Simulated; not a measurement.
```yaml
crystal:
  lattice:
    - [0.00000, 4.29778, 4.30241]
    - [4.30241, 0.00000, 4.30241]
    - [4.30241, 4.29778, 0.00000]
  atoms:
    - { symbol: Ti, position: [0.00000, 0.00000, 0.00000] }
    - { symbol: Ti, position: [0.00000, 0.00000, 0.50000] }
    - { symbol: Ti, position: [0.00000, 0.50000, 0.00000] }
    - { symbol: Ti, position: [0.00000, 0.50000, 0.50000] }
    - { symbol: Ti, position: [0.50000, 0.00000, 0.00000] }
    - { symbol: Ti, position: [0.50000, 0.00000, 0.50000] }
    - { symbol: Ti, position: [0.50000, 0.50000, 0.00000] }
    - { symbol: Ti, position: [0.50000, 0.50000, 0.50000] }
    - { symbol: O, position: [0.25000, 0.25000, 0.25000] }
    - { symbol: C, position: [0.25000, 0.25000, 0.75000] }
    - { symbol: O, position: [0.25000, 0.75000, 0.25000] }
    - { symbol: C, position: [0.25000, 0.75000, 0.75000] }
    - { symbol: C, position: [0.75000, 0.25000, 0.25000] }
    - { symbol: O, position: [0.75000, 0.25000, 0.75000] }
    - { symbol: C, position: [0.75000, 0.75000, 0.25000] }
    - { symbol: O, position: [0.75000, 0.75000, 0.75000] }
```

The mixing enthalpy is taken against the end members in the rock salt type (which need not be the stable form of TiO), relaxed in the same cell and mesh, with TiO held in the symmetric form, which may not be a minimum.

Method: PBE (plane waves to 420 eV, PAW). Spin–orbit coupling is left out; the runs are not spin-polarised. Its k-point mesh 5×5×5, Fermi–Dirac width 0.05 eV.

**Question.** The cell above is the relaxed one. Read off its composition and order, work out its volume and bond lengths, and give its mixing enthalpy.

**Answer.** A 16-atom cell of Ti(C,O) started in the rock salt structure, site fractions C 0.500, O 0.500, short-range order -0.33 in the first shell of the mixed sites (0 is random, a negative value favours unlike neighbours), space group P4/mmm at the end, an ordered arrangement that its symmetry holds.
| Quantity | Result |
|---|---|
| volume per atom | 9.94 Å³ |
| O–Ti bonds | 2.150 Å on average, from 2.149 to 2.151 (24) |
| C–Ti bonds | 2.150 Å on average, from 2.149 to 2.151 (24) |
| mixing enthalpy per site of the mixed sublattice | -248 meV |
| departure of the mean lattice parameter from Vegard's line | under 0.15 % |
